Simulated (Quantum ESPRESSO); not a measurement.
Quantum ESPRESSO run on CdSiP2 (P1, 8 atoms in the cell): self-consistent single point.

Level of theory: PBE, GBRV 1.5 ultrasoft (PBE) pseudopotentials (plane waves; Quantum ESPRESSO 7.5).

The change in words: atoms moved at random. Reference geometry:
```
CELL_PARAMETERS angstrom
     -2.72093     2.72093     5.36212
      2.72093    -2.72093     5.36212
      2.72093     2.72093    -5.36212
ATOMIC_POSITIONS crystal
  Cd 0.75000 0.25000 0.50000
  Cd 0.00000 0.00000 0.00000
  Si 0.25000 0.75000 0.50000
  Si 0.50000 0.50000 0.00000
  P  0.13240 0.12500 0.50740
  P  0.61760 0.62500 0.49260
  P  0.37500 0.86760 0.99260
  P  0.87500 0.38240 0.00740
```

Reference input (self-consistent single point, DFT, PBE, plane waves, GBRV 1.5 ultrasoft (PBE) pseudopotentials): ecutwfc = 40 Ry; ecutrho = 200 Ry; occupations = smearing; smearing = gauss; degauss = 0.019992 Ry; potentials = {Cd: cd_pbe_v1.uspp.F.UPF, Si: si_pbe_v1.uspp.F.UPF, P: p_pbe_v1.5.uspp.F.UPF}; K_POINTS = automatic 6 6 6 0 0 0; conv_thr = 1e-10 Ry; mixing_beta = 0.7. This run's input differs from it in these lines:

```diff
@@ -31,10 +31,10 @@
 ATOMIC_POSITIONS {crystal}
-Cd    0.7500000000    0.2500000000    0.5000000000
-Cd    0.0000000000    0.0000000000    0.0000000000
-Si    0.2500000000    0.7500000000    0.5000000000
-Si    0.5000000000    0.5000000000    0.0000000000
-P     0.1324000000    0.1250000000    0.5074000000
-P     0.6176000000    0.6250000000    0.4926000000
-P     0.3750000000    0.8676000000    0.9926000000
-P     0.8750000000    0.3824000000    0.0074000000
+Cd    0.7458440000    0.2654670000    0.5125090000
+Cd   -0.0034550000   -0.0045900000   -0.0095790000
+Si    0.2440910000    0.7502990000    0.4933060000
+Si    0.5078290000    0.4930610000    0.0011950000
+P     0.1323410000    0.1184580000    0.5000270000
+P     0.6189940000    0.6190610000    0.4914320000
+P     0.3762220000    0.8729950000    0.9964590000
+P     0.8781330000    0.3852510000    0.0146520000
 K_POINTS {automatic}
```

Log, with long lists cut:

```
     Self-consistent Calculation

     iteration #  1     ecut=    40.00 Ry     beta= 0.70

     Threshold (ethr) on eigenvalues was too large:
     Diagonalizing with lowered threshold

     negative rho (up, down):  4.448E-02 0.000E+00

     total energy              =    -310.63096613 Ry
     estimated scf accuracy    <       0.28075966 Ry

     iteration #  2     ecut=    40.00 Ry     beta= 0.70

     negative rho (up, down):  4.589E-02 0.000E+00

     total energy              =    -310.70050187 Ry
     estimated scf accuracy    <       0.08930369 Ry

     iteration #  3     ecut=    40.00 Ry     beta= 0.70

     negative rho (up, down):  4.629E-02 0.000E+00

     total energy              =    -310.71807111 Ry
     estimated scf accuracy    <       0.00212469 Ry

   [... 6 blocks of this kind left out ...]

     iteration # 10     ecut=    40.00 Ry     beta= 0.70

     negative rho (up, down):  4.657E-02 0.000E+00

     total energy              =    -310.71881719 Ry
     estimated scf accuracy    <          2.2E-09 Ry

     iteration # 11     ecut=    40.00 Ry     beta= 0.70

     negative rho (up, down):  4.657E-02 0.000E+00
     End of self-consistent calculation

     Number of k-points >= 100: set verbosity='high' to print the bands.

     the Fermi energy is     8.5083 ev

!    total energy              =    -310.71881719 Ry
     estimated scf accuracy    <          9.2E-11 Ry
     smearing contrib. (-TS)   =      -0.00000278 Ry
     internal energy E=F+TS    =    -310.71881441 Ry

     convergence has been achieved in  11 iterations

     negative rho (up, down):  4.657E-02 0.000E+00

     Forces acting on atoms (cartesian axes, Ry/au):

     atom    1 type  1   force =    -0.04377035    0.03151237   -0.00855202
     atom    2 type  1   force =     0.00315510    0.00067368   -0.00247225
     atom    3 type  2   force =     0.00458176    0.02497154   -0.00098409
     atom    4 type  2   force =     0.01732502   -0.02293723   -0.00326395
   [... lines left out ...]
     Total force =     0.235252     Total SCF correction =     0.000033
   [... lines left out ...]

     negative rho (up, down):  4.657E-02 0.000E+00
          total   stress  (Ry/bohr**3)                   (kbar)     P=       94.30
   0.00065718  -0.00002420   0.00008371           96.67       -3.56       12.31
  -0.00002420   0.00066291  -0.00007378           -3.56       97.52      -10.85
   0.00008371  -0.00007378   0.00060296           12.31      -10.85       88.70

   JOB DONE.
```

The run converged in 11 iterations. Against the reference run the free energy rises by 23.3 meV/atom, the pressure goes from 9.06 to 9.43 GPa, the largest force goes from 2.701 to 3.615 eV/Å and the gap on the mesh goes from 1.180 to 1.144 eV.

The starting cell was generated: these elements placed on a structure prototype, without a prior relaxation; it need not be a known phase or ordering of this composition. For this run, on top of that: atoms moved at random. With a pressure of about 9 GPa the cell is away from its equilibrium volume at this level. Forces in this geometry exceed 1 eV/Å.

Cost on one core of a shared machine: roughly 10 min.
